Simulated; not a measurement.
The reference is HfB2 (space group P6/mmm, No. 191; a = 3.1457 Å, c = 3.4863 Å; relaxed with 0.1 eV smearing). Axes: x lies along a and z along c of the hexagonal cell.

Computed with PBE (PAW; 420 eV plane waves; spin-orbit coupling left out).

Base values:

| Property | Value |
|---|---|
| Shortest interatomic distance | 1.816 Å |
| Pressure | 0.0 GPa |

One thing is altered: the cell is compressed by 2.50 % along x with no lateral relaxation, atoms relaxed at fixed cell.

Task: How does this affect the energy relative to the base?

Result: The energy increases by 12 meV/atom.

Task: Estimate the effect on the shortest interatomic distance.

Result: The shortest interatomic distance shrinks by 0.035 Å to 1.781 Å.

Task: Predict the new pressure.

Result: The pressure (mean of the normal stresses, compression positive) goes from zero to 7.1 GPa.

The cells carry an imposed strain or load. No phonon test of stability was made. All final runs are without spin polarisation.
